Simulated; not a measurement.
The parent structure is Zn in the diamond structure (space group Fd-3m, No. 227; a = 5.8268 Å; a hypothetical phase, not in the database extracts checked; relaxed with 0.1 eV smearing). Axes: x, y, z lie along the cube axes.

Computed with DFT with PBE, PAW potentials and a 420 eV plane-wave cutoff, scalar-relativistic without spin-orbit coupling.

A first run, uniaxial strain ε_zz = +1.65 %, gives secant values C11 ≈ 17 GPa and C12 ≈ 28 GPa from its stress. A second run applies isotropic strain −1.94 %.

Question: What does linear elasticity predict for the bulk modulus −ΔP/(ΔV/V₀) in the second run, and what does the run give?

Answer: Linear elasticity: (C11 + 2 C12)/3 = 24 GPa. The run gives 31 GPa; any difference comes from nonlinear terms at these strains and numerical noise.

C11 below C12 points to an instability against tetragonal shear, so the cubic structure is held by symmetry here. Stability against other distortions was not tested.
